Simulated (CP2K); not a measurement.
Band structure of FeAs2 (P1, 6 atoms in the cell).

```
CELL_PARAMETERS angstrom
      5.24610     0.00000     0.00000
      0.00000     5.96022     0.00000
      0.00000     0.00000     2.87388
ATOMIC_POSITIONS crystal
  Fe 0.00479 0.99521 0.00285
  Fe 0.48401 0.49974 0.49724
  As 0.18626 0.36282 0.98356
  As 0.82684 0.63988 0.00411
  As 0.67441 0.14630 0.49333
  As 0.32370 0.85606 0.51892
```

Level of theory: LDA (Pade form), GPW, DZVP-MOLOPT-SR-GTH basis, GTH-PADE potentials (GTH_POTENTIALS) (CP2K).

Settings: CUTOFF = 600 Ry; REL_CUTOFF = 60 Ry; SMEAR/METHOD = FERMI_DIRAC; ELECTRONIC_TEMPERATURE = 116.05 K; KPOINTS/SCHEME = MONKHORST-PACK 3 3 5; XC_FUNCTIONAL = PADE; Fe/BASIS_SET = DZVP-MOLOPT-SR-GTH; Fe/POTENTIAL = GTH-PADE-q16; As/BASIS_SET = DZVP-MOLOPT-SR-GTH; As/POTENTIAL = GTH-PADE-q5; METHOD = GPW; EPS_DEFAULT = 1e-10; EXTRAPOLATION = USE_GUESS; NGRIDS = 5.

The starting cell comes from a database of computed structures (which also holds hypothetical and non-ambient phases and stackings), without a prior relaxation at this level. Its atoms were displaced at random from the sites of space group no. 58. Values carry the incompleteness of an atom-centred basis.

### Question
Predict the gap along the standard path and the places of the band edges.

### Answer
The gap along the path is 0.25 eV, from a point between Z and U to a point between Γ and X; the smallest direct gap on it is 0.50 eV.

Levels in eV from the top of the valence band on the SCF mesh, bands 23 to 27:
```csv
point,23,24,25,26,27
Γ,-0.57,-0.25,-0.16,-0.07,1.63
X,-0.94,-0.92,-0.34,-0.28,0.51
S,-0.94,-0.88,-0.51,-0.39,0.73
Y,-0.62,-0.34,-0.30,-0.12,3.04
Z,-0.33,-0.26,-0.17,-0.15,2.37
U,-1.08,-0.91,-0.49,-0.42,0.46
R,-0.93,-0.74,-0.06,0.01,0.51
T,-0.99,-0.83,-0.23,-0.08,1.38
```

Higher empty bands are left out: an atom-centred basis made for the valence describes them poorly.
